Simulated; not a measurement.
Consider PbI₂ in the CdI2 type structure (space group P-3m1, No. 164; a = 4.439 Å, c = 6.741 Å; layered). Axes: x lies along a and z along c of the hexagonal cell.

Modification: uniaxial stress, 1 GPa compression along z, with the cell and atoms free to relax against it.

Levels (PAW): PBEsol-D3(BJ) (420 eV, no SOC); r2SCAN (500 eV, no spin-orbit coupling); HSE06 (420 eV, without spin-orbit coupling).

At the geometry relaxed with PBEsol-D3(BJ), these levels gave the following band gaps, in shuffled order: (a) 2.59 eV, (b) 1.82 eV, (c) 2.29 eV.

**Question.** Match each gap to its level.

**Answer.** (a) HSE06; (b) PBEsol-D3(BJ); (c) r2SCAN.

Single points use the geometry relaxed with PBEsol-D3(BJ). The hybrid gap comes from the SCF mesh plus the semilocal run's edge points and a few special points and is an upper bound. Spin-orbit coupling, missing from the scalar runs, can matter with I and Pb. Load acts through the strain it causes; cell and atoms are relaxed under it. Beyond what the load breaks, stability against distortions was not tested.
